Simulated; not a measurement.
## AlN: band gap against strain

AlN (wurtzite, P6_3mc, 10.461 Å³/atom at rest, c along z) under a strain ε along c (axis z), the other axes held. PBEsol in a plane-wave DFT program (PAW, default set), 420 eV, 12×12×7 Γ-centred mesh, Fermi-Dirac smearing 0.05 eV; ions are relaxed within the symmetry of each cell. Gaps are the smallest over the k-mesh and a band path, without spin-orbit coupling; in all rows the valence edge lies at Γ and the conduction edge at Γ.

Here s stands for strain and Eg for gap.

| strain (%) | gap (eV) |
|---|---|
| 0.00 | 4.094 |
| 0.60 | 4.075 |
| 1.20 | 4.052 |
| 1.80 | 4.026 |
| 3.00 | ? |

Question: Using a straight line, estimate the missing Eg at s = 3.00 from the other rows, showing the fit.

Answer: Means: s 0.90000, Eg 4.0617. About the means, the sum of products is -0.068100 and the sum of squares of s is 1.8000; the slope is their ratio. Least squares gives Eg = 4.0958 - 0.03783·s. Residuals (row less fit): -0.0018, 0.0019, 0.0016, -0.0017; standard error 0.0025 (degrees of freedom: 2). Over these rows the gap moves by -3.8 ± 0.2 eV per unit strain. At the withheld row, Eg = 4.0958 - 0.03783 × 3.0 = 3.9823 eV. The calculation gives 3.940 eV, 0.0423 eV below the prediction (27.5 % of the range of Eg in the table). The row lies outside the fitted rows, so this is an extrapolation. From the scatter of the fitted rows alone, a prediction at this place has a standard error of 0.0048 eV, so the miss is 8.8 times that.

One order more, fitted to all 6 runs of the series, follows each only within 0.009 eV, which is well above the residuals of the straight line over the fitted rows, so smooth curvature alone may not explain the miss. In wurtzite AlN, stretching c can swap the order of the topmost valence states at Γ, which bends the gap sharply though both edges stay at Γ. Rows are the converged runs of the series near zero and its far end; series whose fitted rows scatter by over a few per cent of the range, as at a crossing or softening among them, aren't shown in this form. Most that stay on the fit to the last digits aren't either.
